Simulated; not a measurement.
Consider this model of amorphous Al48O74 on wurtzite GaN (0001). Atoms 1 to 96 are the crystal's; the lateral cell is the crystal's, and c was relaxed.

```
CELL_PARAMETERS angstrom
      9.65543     0.00000     0.00000
      0.00000    11.14913     0.00000
      0.00000     0.00000    23.65198
ATOMIC_POSITIONS crystal
  Ga 0.97506 0.17028 0.03085
  Ga 0.14455 0.41842 0.03883
  Ga 0.97938 0.66770 0.04076
  Ga 0.15498 0.91594 0.04100
  Ga 0.31515 0.17602 0.04290
  Ga 0.48469 0.42414 0.04014
  Ga 0.31849 0.67130 0.03477
  Ga 0.47992 0.91932 0.04214
  Ga 0.65528 0.17238 0.04237
  Ga 0.82155 0.41894 0.03681
  Ga 0.65015 0.66347 0.03799
  Ga 0.82050 0.92617 0.04037
  Ga 0.15048 0.08446 0.15062
  Ga 0.98699 0.33077 0.15086
  Ga 0.15346 0.58198 0.14995
  Ga 0.98633 0.83182 0.15038
  Ga 0.48715 0.08406 0.15207
  Ga 0.32034 0.33610 0.15150
  Ga 0.48635 0.58313 0.15049
  Ga 0.31930 0.83010 0.15043
  Ga 0.82276 0.08438 0.15144
  Ga 0.65393 0.33550 0.15113
  Ga 0.82095 0.58094 0.15100
  Ga 0.65558 0.83137 0.14986
  Ga 0.99033 0.16486 0.26485
  Ga 0.15900 0.41189 0.26283
  Ga 0.99156 0.66505 0.26232
  Ga 0.15565 0.91583 0.25933
  Ga 0.32361 0.16735 0.26207
  Ga 0.49017 0.41465 0.26486
  Ga 0.32508 0.66348 0.25972
  Ga 0.48998 0.91304 0.25859
  Ga 0.65893 0.16541 0.26134
  Ga 0.82438 0.41411 0.26154
  Ga 0.65744 0.66545 0.26029
  Ga 0.82416 0.91493 0.26153
  Ga 0.16465 0.07742 0.37194
  Ga 0.99410 0.33272 0.37306
  Ga 0.16712 0.57513 0.36788
  Ga 0.99423 0.83310 0.37354
  Ga 0.49387 0.07520 0.36596
  Ga 0.33146 0.32349 0.38261
  Ga 0.49688 0.58150 0.37207
  Ga 0.32156 0.82937 0.36604
  Ga 0.82295 0.07756 0.37528
  Ga 0.66128 0.32446 0.37460
  Ga 0.82474 0.57807 0.36896
  Ga 0.65709 0.83211 0.36946
  N  0.14982 0.08666 0.02641
  N  0.98310 0.33544 0.00362
  N  0.14706 0.58480 0.01520
  N  0.98451 0.83681 0.01974
  N  0.48267 0.08912 0.02918
  N  0.31546 0.33918 0.01525
  N  0.48271 0.58697 0.00846
  N  0.32181 0.84110 0.01065
  N  0.80609 0.08623 0.01084
  N  0.65049 0.33609 0.01552
  N  0.81599 0.58382 0.01051
  N  0.65042 0.83593 0.02783
  N  0.98570 0.16732 0.12143
  N  0.15179 0.41543 0.12350
  N  0.98593 0.66531 0.12480
  N  0.15454 0.91644 0.12560
  N  0.31980 0.16902 0.12688
  N  0.48686 0.41784 0.12371
  N  0.32026 0.66577 0.12190
  N  0.48639 0.91655 0.12642
  N  0.65437 0.16820 0.12667
  N  0.82232 0.41565 0.12277
  N  0.65418 0.66406 0.12376
  N  0.82073 0.91860 0.12520
  N  0.15572 0.08418 0.23510
  N  0.99111 0.32999 0.23556
  N  0.15653 0.57938 0.23518
  N  0.98926 0.83034 0.23429
  N  0.48983 0.08226 0.23539
  N  0.32552 0.33334 0.23509
  N  0.49140 0.57978 0.23455
  N  0.32206 0.83005 0.23336
  N  0.82588 0.08224 0.23544
  N  0.65570 0.33313 0.23534
  N  0.82478 0.58126 0.23517
  N  0.65808 0.83132 0.23338
  N  0.99265 0.16312 0.35174
  N  0.16567 0.40614 0.34744
  N  0.99598 0.66234 0.34928
  N  0.15692 0.91420 0.34138
  N  0.32821 0.16554 0.34562
  N  0.49240 0.41233 0.35156
  N  0.32997 0.66100 0.34250
  N  0.48998 0.90844 0.34111
  N  0.66116 0.16109 0.34411
  N  0.82707 0.41182 0.34432
  N  0.66066 0.66480 0.34377
  N  0.82581 0.91246 0.34488
  Al 0.08570 0.73089 0.77882
  Al 0.43942 0.96964 0.59285
  Al 0.79040 0.22857 0.81693
  Al 0.85355 0.29265 0.59574
  Al 0.64272 0.99380 0.48721
  Al 0.43169 0.43612 0.66117
  Al 0.81674 0.72305 0.80451
  Al 0.88066 0.58188 0.56013
  Al 0.33116 0.66716 0.47454
  Al 0.36223 0.10267 0.48915
  Al 0.73165 0.80849 0.59670
  Al 0.64201 0.33613 0.93527
  Al 0.99874 0.47970 0.83219
  Al 0.46921 0.11267 0.89268
  Al 0.96888 0.98043 0.81406
  Al 0.02034 0.13615 0.71389
  Al 0.90970 0.95685 0.49901
  Al 0.52418 0.75749 0.81263
  Al 0.30958 0.85790 0.92515
  Al 0.30635 0.31765 0.53982
  Al 0.79431 0.60386 0.92539
  Al 0.64720 0.87165 0.89780
  Al 0.21638 0.36383 0.74152
  Al 0.09968 0.48962 0.48951
  Al 0.54758 0.20535 0.59228
  Al 0.66678 0.68175 0.47704
  Al 0.10443 0.45815 0.62359
  Al 0.54690 0.65584 0.70007
  Al 0.32450 0.86762 0.71136
  Al 0.49763 0.28738 0.78437
  Al 0.58844 0.17210 0.69629
  Al 0.15379 0.07759 0.90755
  Al 0.01121 0.30075 0.91640
  Al 0.67074 0.49909 0.76774
  Al 0.81105 0.41363 0.47479
  Al 0.39777 0.73522 0.59929
  Al 0.01745 0.90420 0.67879
  Al 0.92020 0.37700 0.71677
  Al 0.08812 0.10359 0.57680
  Al 0.18624 0.91357 0.48588
  Al 0.13411 0.60231 0.93565
  Al 0.32081 0.53261 0.83773
  Al 0.32328 0.33381 0.93573
  Al 0.80314 0.08080 0.91983
  Al 0.27008 0.10177 0.78633
  Al 0.85918 0.64853 0.67975
  Al 0.49942 0.59453 0.92325
  Al 0.97676 0.83680 0.93953
  O  0.63702 0.16801 0.76643
  O  0.82453 0.91193 0.92318
  O  0.69266 0.69699 0.65716
  O  0.22982 0.54664 0.44475
  O  0.50569 0.08418 0.64247
  O  0.33097 0.03408 0.92339
  O  0.97329 0.57636 0.62722
  O  0.33030 0.86676 0.63695
  O  0.00531 0.60821 0.51159
  O  0.14975 0.81552 0.71970
  O  0.54003 0.09965 0.53793
  O  0.52950 0.50015 0.71850
  O  0.20980 0.05520 0.44764
  O  0.93576 0.32800 0.84474
  O  0.40577 0.17125 0.82532
  O  0.25176 0.17189 0.55795
  O  0.89847 0.81707 0.64031
  O  0.24315 0.43165 0.67200
  O  0.16315 0.60840 0.81529
  O  0.65821 0.83206 0.45061
  O  0.96894 0.68113 0.92714
  O  0.74062 0.68030 0.54681
  O  0.97738 0.82139 0.82475
  O  0.94237 0.18655 0.55869
  O  0.82126 0.42536 0.55161
  O  0.06324 0.96768 0.53980
  O  0.98603 0.13315 0.93018
  O  0.98832 0.38768 0.45141
  O  0.35354 0.47817 0.90886
  O  0.54715 0.83594 0.58639
  O  0.12790 0.91182 0.92056
  O  0.66220 0.65846 0.76789
  O  0.65119 0.36844 0.80803
  O  0.80269 0.05018 0.45404
  O  0.84825 0.58044 0.84291
  O  0.64953 0.71417 0.92610
  O  0.30161 0.68380 0.54441
  O  0.07345 0.46661 0.90273
  O  0.84274 0.07746 0.83909
  O  0.48211 0.25987 0.92324
  O  0.50134 0.62446 0.45309
  O  0.44266 0.76329 0.74170
  O  0.50156 0.04772 0.44244
  O  0.69087 0.83169 0.82617
  O  0.75044 0.23619 0.90174
  O  0.34678 0.00100 0.74327
  O  0.33969 0.39994 0.79427
  O  0.76470 0.92961 0.54361
  O  0.96298 0.99282 0.73891
  O  0.13406 0.05062 0.83063
  O  0.28197 0.80408 0.44312
  O  0.06727 0.05477 0.64966
  O  0.33704 0.95907 0.52968
  O  0.05607 0.43558 0.75855
  O  0.88648 0.23153 0.73947
  O  0.34465 0.27901 0.46699
  O  0.43197 0.60886 0.64124
  O  0.69098 0.31410 0.45070
  O  0.27710 0.69636 0.92041
  O  0.45653 0.84974 0.87357
  O  0.01059 0.86775 0.45080
  O  0.98388 0.34315 0.64685
  O  0.61622 0.02993 0.91119
  O  0.69823 0.24409 0.63268
  O  0.19034 0.24598 0.90878
  O  0.65418 0.49014 0.91988
  O  0.17575 0.20696 0.74062
  O  0.47360 0.61706 0.84348
  O  0.80241 0.49228 0.71332
  O  0.77188 0.56374 0.44720
  O  0.93040 0.69055 0.74422
  O  0.44741 0.34396 0.59026
  O  0.45854 0.28768 0.70632
  O  0.17185 0.42395 0.55382
```

Method: PBE, scalar-relativistic without spin-orbit coupling (plane waves to 420 eV, PAW).

The film was packed at random, melted and quenched on the CHGNet potential while the crystal's atoms were held, annealed with the faces free, and all was then relaxed with DFT. O and N atoms were pushed apart under 1.9 Å during the dynamics, to hinder bonds among them. The hot cell started wider than the set density and was brought back towards it in steps. It is the lowest in DFT energy of 8 quenches. It is a model cell: composition and starting density were chosen by hand. No dispersion term was used.

Bonds are counted up to Ga-Ga 2.68 Å, Ga-N 2.28 Å, Ga-Al 2.67 Å, Ga-O 2.26 Å, N-N 1.70 Å, N-Al 2.30 Å, N-O 1.64 Å, Al-Al 2.66 Å, Al-O 2.28 Å, O-O 1.58 Å. Two cations that share two anions don't count as bonded, nor two that share one unless they lie closer than Ga-Ga 2.61 Å, Ga-Al 2.60 Å, Al-Al 2.59 Å.

Question: Which bonds join crystal and film, and how many per nm² of interface (two interfaces a cell)?

Answer: Ga-O: 12 (5.6 per nm²), N-Al: 9 (4.2 per nm²).

Question: Give the coordination and bond lengths of the film's atoms.

Answer: 
Mean coordination of Al by anions: 4.48 (28 with 4, 17 with 5, 3 with 6)
Mean coordination of O: 2.95 (6 with 2, 66 with 3, 2 with 4)
Mean Al-O bond: 1.841 Å (spread 0.089 Å, 206 counted)
Bond angle at Al: mean 107.6°, spread 22.4°
Bond angle at O: mean 117.1°, spread 16.0°
